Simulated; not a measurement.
The reference is La (space group P6_3/mmc, No. 194; relaxed with 0.1 eV smearing).

```
CELL_PARAMETERS angstrom
      3.78354     0.00000     0.00000
     -1.89177     3.27665     0.00000
      0.00000     0.00000    12.06805
ATOMIC_POSITIONS crystal
  La 0.00000 0.00000 0.00000
  La 0.00000 0.00000 0.50000
  La 0.33333 0.66667 0.25000
  La 0.66667 0.33333 0.75000
```

Cartesian axes are those of the cell as printed.

Level of theory: DFT with r2SCAN, PAW potentials and a 500 eV plane-wave cutoff, without spin-orbit coupling.

Before the change:

- Band gap: zero

One thing is altered: biaxial strain +0.46 %, plane normal [001], relaxed out of plane (Cartesian); in-plane vectors clamped, the third vector and the atoms free.

Problem. Predict the new out-of-plane strain, in-plane stress and band gap.

Solution. The out-of-plane strain amounts to -0.20 %; the mean in-plane stress (compression positive) is -0.3 GPa; the band gap is still zero.

No phonon test of stability was made.
